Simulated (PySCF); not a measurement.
PySCF 2.14.0, HF/def2-svp: Au(Me)(MeCN) (CC#[N]->[Au][CH3]), 11 atoms. The geometry is a generated start, not checked to be a minimum at this level.

- task: energy and gradient
- basis: def2-svp
- mol.max_memory: 7000 MB
- mf.init_guess: minao (default)
- mf.DIIS: CDIIS (default)
- mf.diis_space: 8 (default)
- mf.conv_tol: 1e-09 (default)
- effective core potentials: those of the basis set, past Kr
- basis functions (reference run): 118

```xyz
11

Au    -0.2455     1.0312    -0.8368
C     -0.6570     2.5600    -2.0871
H     -1.4955     3.1704    -1.7550
H     -0.9144     2.2329    -3.0935
H      0.1767     3.2501    -2.2084
C      0.6093    -2.4106     1.9642
C      0.3514    -1.3213     1.0766
N      0.1488    -0.4425     0.3656
H      0.4656    -2.0861     2.9950
H      1.6359    -2.7539     1.8340
H     -0.0752    -3.2303     1.7453
```

The reference run uses exact four-centre integrals. One run each, on a shared machine, so no times are given.

Settings tried, all else as in the reference:
- density fitting
- density fitting of J alone, exact K
- density fitting, auxbasis = autoaux
- density fitting, auxbasis = def2-universal-jfit

Problem. Sort the settings: which keep to the reference within 1.0 meV/atom in energy, 10 meV/Å in forces (largest component), and which don't?

Solution. Within it: density fitting of J alone, exact K; density fitting; density fitting, auxbasis = autoaux. Outside: density fitting, auxbasis = def2-universal-jfit.

```csv
setting,energy against the reference,difference in forces (largest component)
"density fitting of J alone, exact K",−0.18 meV/atom,0.73 meV/Å
density fitting,+0.29 meV/atom,1.4 meV/Å
"density fitting, auxbasis = autoaux",+0.67 meV/atom,3.0 meV/Å
"density fitting, auxbasis = def2-universal-jfit",+990 meV/atom,1500 meV/Å
```

Total energies are compared; such shifts often cancel in part in energy differences. def2-universal-jfit is made for Coulomb alone and misses functions that exchange needs. No test of the SCF solution's stability was run. Also tried and not ranked: density fitting, auxbasis = def2-universal-jkfit (same energy as a listed run); COSX exchange (sgx_fit, pjs) with fitted J, mf.with_df.grids_level_i = 1, mf.with_df.grids_level_f = 1 (gradient came out as NaN); COSX exchange (sgx_fit, pjs) with fitted J, mf.with_df.grids_level_i = 1, mf.with_df.grids_level_f = 2 (default) (gradient came out as NaN); COSX exchange (sgx_fit, pjs) with fitted J, mf.with_df.grids_level_i = 1, mf.with_df.grids_level_f = 3 (gradient came out as NaN); COSX exchange (sgx_fit, pjs) with fitted J, mf.with_df.grids_level_i = 1, mf.with_df.grids_level_f = 4 (gradient came out as NaN). The tolerance is a choice made for this comparison.
